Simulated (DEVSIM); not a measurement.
System: Co/Ta2O5/SiO2/n-Si capacitor, at 300 K.

| layer (left to right) | material | thickness (nm) | Nd (cm⁻³) |
|---|---|---|---|
| 1 | Ta2O5 | 6.40 | - |
| 2 | SiO2 | 0.690 | - |
| 3 | Si | 10000 | 3.1e15 |

Metal gate on the left, work function 5 eV. Fixed charge at the semiconductor interface -1.7e11 cm⁻² (in units of +e); no interface traps.

Constants are typed, rounded textbook-type inputs, not results; the design itself was drawn at random and stands for no fabricated device. Values at 300 K.

```
parameter      Ta2O5  SiO2       Si
-------------  -----  ----  -------
gap (eV)         4.4     9    1.124
affinity (eV)    3.3   0.9     4.05
permittivity      24   3.9     11.7
Nc (cm⁻³)          -     -  2.86e19
Nv (cm⁻³)          -     -   3.1e19
```

Model (solved in DEVSIM): 1D Poisson equation in equilibrium, Boltzmann statistics, complete ionisation; no quantum confinement or tunnelling. Metal contacts follow the ideal Schottky-Mott rule: no Fermi-level pinning, no interface dipoles.

The Ta2O5 thickness was swept, all else fixed.

| Ta2O5 thickness (μm) | capacitance of the dielectric stack (μF/cm²) |
|---|---|
| 0.0026 | 3.10 |
| 0.0035 | 2.74 |
| 0.0045 | 2.43 |
| 0.0054 | 2.20 |
| 0.0064 | 2.00 |
| 0.0077 | 1.78 |

From the first row to the last the capacitance of the dielectric stack goes from 3.10 to 1.78.
